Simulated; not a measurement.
Subject: the energy of the reaction as written. Reaction: 1/2 cell B → cell A. A negative value means that the right-hand side lies lower.

Cell A: a sheet of composition Sn, 1 atom, hexagonal cell of 3.16 Å (8.7 Å²), symmetry P6/mmm, 0.0 Å thick under 16 Å of vacuum, in-plane vectors relaxed; planes from bottom to top: Sn; a model cell; spin state with PBE: run without spin, k-point mesh 24×24×1.
```xyz
1
Lattice="3.1619 0.0000 0.0000 -1.5809 2.7383 0.0000 0.0000 0.0000 16.0000" Properties=species:S:1:pos:R:3 pbc="T T T"
Sn     0.0000     0.0000     8.0000
```

Cell B: a sheet of composition Sn2 laid out as a (111) plane of Sn (grey tin, Fd-3m), 2 atoms, hexagonal cell of 4.71 Å (19.2 Å²), symmetry P-3m1, 0.8 Å thick under 16 Å of vacuum, in-plane vectors held at the crystal's; planes from bottom to top: Sn × 2; all atoms within 0.5 Å of the crystal's sites, so no reconstruction; a model cell; spin state with PBE: run without spin, k-point mesh 11×11×1.
```yaml
crystal:
  lattice:
    - [4.70569, 0.00000, 0.00000]
    - [-2.35284, 4.07524, 0.00000]
    - [0.00000, 0.00000, 16.85467]
  atoms:
    - { symbol: Sn, position: [0.33333, 0.66667, 0.52479] }
    - { symbol: Sn, position: [0.66667, 0.33333, 0.47521] }
```

Computed with an electronic-structure code (plane waves, PAW), the program's default PAW set, cutoff 420 eV, 500 eV for r2SCAN. The structures are at rest with PBE, within the held lattices; other levels are single points on them. Neutral cells; Fermi-Dirac smearing of at most 0.10 eV in the solids, energies taken to zero width. The lattices are those relaxed with PBE or held as stated, so at other levels the solids can be strained, which adds to the spread. A dispersion term (D3(BJ), or D4 for r2SCAN) was computed beside these levels and is taken off wherever the name lacks it. Nuclei at rest; no vibrational terms. The runs are scalar-relativistic, without spin-orbit coupling. The cells' k-point meshes differ in density, so the last digit is unsettled. Cell A holds a single atom, so it can't buckle; buckled or otherwise distorted sheets in larger cells, which may lie lower, weren't tried. Cell B has symmetry P-3m1 and got no random move, so less symmetric positions, which may lie lower, weren't tried.

Levels: PBE, PBE+D3(BJ), LDA, RPBE, r2SCAN, r2SCAN+D4.

Is the change downhill or uphill at each level?

too close to call: PBE (0.10), LDA (0.06); uphill: PBE+D3(BJ) (0.11), RPBE (0.13), r2SCAN (0.20), r2SCAN+D4 (0.20) (values in eV; within 0.10 eV of zero counts as too close to call). The levels span 0.14 eV, from LDA (0.06) to r2SCAN (0.20).

The program is a first-principles code.
